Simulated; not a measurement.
Base system: KF in the rock salt structure (space group Fm-3m, No. 225; a = 5.421 Å). Axes: x, y, z lie along the cube axes.

All numbers come from PBE, PAW, 420 eV (no SOC).

For the base:

```
Item         Value
--------  --------
Pressure  0.00 GPa
Band gap   5.96 eV
```

One thing is altered: tensile biaxial strain of 2.50 % in the plane normal to [111], as in epitaxy on a mismatched substrate; the out-of-plane cell vector and the atoms relax.

Problem. Predict the new energy relative to the base.

Solution. The energy rises by 3.7 meV/atom.

Problem. Estimate the effect on the pressure.

Solution. The pressure (mean of the normal stresses, compression positive) goes from zero to -0.78 GPa.

Problem. What happens to the band gap?

Solution. The band gap falls by 0.175 eV, from 5.96 eV to 5.79 eV.

Whether these cells are dynamically stable was not tested.
